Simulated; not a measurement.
**Convergence series on the (101) slab of Sr(NiAs)2 (cut from a parent of space group no. 139; 20 atoms in the cell)**

```xyz
20
Lattice="4.0733 0.0000 0.0000 0.0000 11.7217 0.0000 0.0000 0.0000 18.5291" Properties=species:S:1:pos:R:3 pbc="T T T"
Sr     0.0000     0.3686     7.3548
Sr     2.0366     6.2295     7.3548
Sr     0.0000    10.6748    11.1743
Sr     2.0366     4.8140    11.1743
Ni     2.0366     2.9452     8.3097
Ni     0.0000     3.6529     6.4000
Ni     0.0000     8.8060     8.3097
Ni     2.0366     9.5137     6.4000
Ni     2.0366     1.5297    12.1291
Ni     0.0000     2.2374    10.2194
Ni     0.0000     7.3906    12.1291
Ni     2.0366     8.0983    10.2194
As     2.0366     2.5735     6.0000
As     0.0000     4.0245     8.7097
As     0.0000     8.4344     6.0000
As     2.0366     9.8854     8.7097
As     2.0366     1.1581     9.8194
As     0.0000     2.6091    12.5291
As     0.0000     7.0189     9.8194
As     2.0366     8.4699    12.5291
```

Computed with PBEsol, default PAW files made with PBE (plane waves).

The starting cell comes from a database of computed structures (which also holds hypothetical and non-ambient phases and stackings), without a prior relaxation at this level. The slab is cut from that crystal, and its faces are unrelaxed. Spin polarisation is off, so a magnetic state, if there is one, cannot be reached. In the base run, forces exceed 1 eV/Å.

Held fixed: kpoints.mp_grid.grid = 5 2 1; hamiltonian.xc = pbesol; hamiltonian.pseudopotentials = {kind: paw} (the program's default PAW files); scf.occupations.method = cold; scf.occupations.width = 0.2 eV.

ΔF is the free energy per atom less that of the last row (735 eV).

The series runs over basis.ecutwfc = 170 eV; 210 eV; 250 eV; 295 eV; 335 eV; 380 eV; 420 eV; 485 eV; 545 eV; 630 eV; 735 eV.

Q: From which setting on does the energy stay within 1 meV/atom of the last one?

A: From basis.ecutwfc = 485 eV on; the one before it is off by 1.4 meV/atom.

```json
[
 {"basis.ecutwfc": "170 eV", "ΔF (meV/atom)": "22682.6", "largest force (eV/Å)": "2.357", "plane waves": "4467", "iterations": "14"},
 {"basis.ecutwfc": "210 eV", "ΔF (meV/atom)": "5490.6", "largest force (eV/Å)": "0.670", "plane waves": "6113", "iterations": "13"},
 {"basis.ecutwfc": "250 eV", "ΔF (meV/atom)": "1198.2", "largest force (eV/Å)": "1.291", "plane waves": "7943", "iterations": "12"},
 {"basis.ecutwfc": "295 eV", "ΔF (meV/atom)": "180.4", "largest force (eV/Å)": "1.407", "plane waves": "10197", "iterations": "11"},
 {"basis.ecutwfc": "335 eV", "ΔF (meV/atom)": "24.7", "largest force (eV/Å)": "1.397", "plane waves": "12277", "iterations": "10"},
 {"basis.ecutwfc": "380 eV", "ΔF (meV/atom)": "2.5", "largest force (eV/Å)": "1.410", "plane waves": "14911", "iterations": "10"},
 {"basis.ecutwfc": "420 eV", "ΔF (meV/atom)": "1.39", "largest force (eV/Å)": "1.413", "plane waves": "17299", "iterations": "10"},
 {"basis.ecutwfc": "485 eV", "ΔF (meV/atom)": "0.69", "largest force (eV/Å)": "1.412", "plane waves": "21443", "iterations": "10"},
 {"basis.ecutwfc": "545 eV", "ΔF (meV/atom)": "0.38", "largest force (eV/Å)": "1.412", "plane waves": "25581", "iterations": "10"},
 {"basis.ecutwfc": "630 eV", "ΔF (meV/atom)": "0.17", "largest force (eV/Å)": "1.413", "plane waves": "31829", "iterations": "10"},
 {"basis.ecutwfc": "735 eV", "ΔF (meV/atom)": "0.00", "largest force (eV/Å)": "1.413", "plane waves": "39965", "iterations": "11"}
]
```

Left out of this page: 1 run of the series stopped by limits of time or memory.

Keys are those of the program.
